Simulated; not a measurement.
Hg3S2F2 (I2₁3, No. 199, 14 atoms in the cell; start COD 1528807), treated with r²SCAN (PAW).

Run with plane-wave cutoff 560 eV, 6×6×6 k mesh, Fermi–Dirac smearing 0.01 eV, scalar-relativistic PAW data made under PBE.

Cell (relaxed at this level):

```xyz
14
Lattice="-4.0911 4.0911 4.0911 4.0911 -4.0911 4.0911 4.0911 4.0911 -4.0911" Properties=species:S:1:pos:R:3 pbc="T T T"
F      0.2697     0.2697     0.2697
F     -0.2697     3.8214     0.2697
F      0.2697    -0.2697     3.8214
F      3.8214     0.2697    -0.2697
S      2.3624     2.3624     2.3624
S      1.7287     5.8198    -1.7287
S     -1.7287     1.7287     5.8198
S      5.8198    -1.7287     1.7287
Hg     2.6823     0.0000     2.0455
Hg     1.4087     0.0000     6.1366
Hg     2.0455     2.6823     0.0000
Hg     6.1366     1.4087     0.0000
Hg     0.0000     2.0455     2.6823
Hg     0.0000     6.1366     1.4087
```

Problem. Predict the band gap and smallest direct gap on the k points sampled.

Solution. 
* **band gap**: 2.42 eV
* **smallest direct gap on the k points sampled**: 2.67 eV

Note: the relaxation could not lower the start's symmetry, so a distorted cell can lie lower.

Spin–orbit coupling is not included.
